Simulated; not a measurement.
CsHS with two functionals, tensor shear ε_xy = −1.48 %

The parent structure is CsHS (space group I4/m, No. 87; a = 8.402 Å, c = 9.300 Å; a cell from a computed database, its experimental status unchecked). Axes: x, y, z lie along a, b, c of the conventional cell.

(Cell as relaxed with PBE.)

Levels (PAW): PBE (420 eV, no SOC); r2SCAN (500 eV, no spin-orbit coupling).

Each level relaxes its own structure.

```csv
base,PBE,r2SCAN
volume per atom,27.35 Å³,26.28 Å³
lattice parameter a,840.2 pm,829.1 pm
band gap,3.44 eV,3.90 eV
```

It is then changed as follows: tensor shear ε_xy = −1.48 % (engineering shear γ = -0.0296), atoms relaxed at fixed cell.

| quantity | PBE | r2SCAN |
|---|---|---|
| band gap | 3.44 eV | 3.90 eV |
| gap character | direct at Γ | direct at Γ |
| pressure (mean of the normal stresses, compression positive) | 0.02 GPa | 0.02 GPa |

PBE's band gap lies 0.46 eV below r2SCAN's; the two agree on the gap character and pressure. Neither level is exact; r2SCAN is the comparison here, not a measurement.

The cells carry an imposed strain or load. Stability against distortions was not tested. k-point labels follow each cell's own Brillouin zone.
